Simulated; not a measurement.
Start from BaO in the rock salt structure (space group Fm-3m, No. 225).

```
BaO
1.0
    0.00000     2.78671     2.78671
    2.78671     0.00000     2.78671
    2.78671     2.78671     0.00000
O Ba
1 1
Direct
  0.00000   0.00000   0.00000
  0.50000   0.50000   0.50000
```

Cartesian axes are those of the cell as printed.

Calculations: PBE, PAW, 420 eV (no spin-orbit coupling).

Base values:

```
Quantity                        Result
-----------------------------  -------
Shortest interatomic distance  2.787 Å
Band gap                       2.10 eV
```

Now apply this change: a free-standing slab of 3 layers (6 atoms, 2 a layer) is cut normal to the z axis, with 15 Å of vacuum and the in-plane cell held at bulk.

Problem. Estimate the effect on the shortest interatomic distance, excess energy per area of both faces, band gap and change of the spacing d12 from its bulk value of 2.787 Å.

Solution. The shortest interatomic distance shrinks by 0.142 Å (2.787 Å → 2.645 Å); the excess energy per area of both faces (slab less bulk energy over the cell's area: twice a surface energy) amounts to 0.69 J/m²; the band gap decreases by 0.08 eV, from 2.10 eV to 2.02 eV; the change of the spacing d12 from its bulk value of 2.787 Å comes out as -3.4 %.

The excess energy carries the mismatch between the slab's and the bulk's meshes. Whether these cells are dynamically stable was not tested.
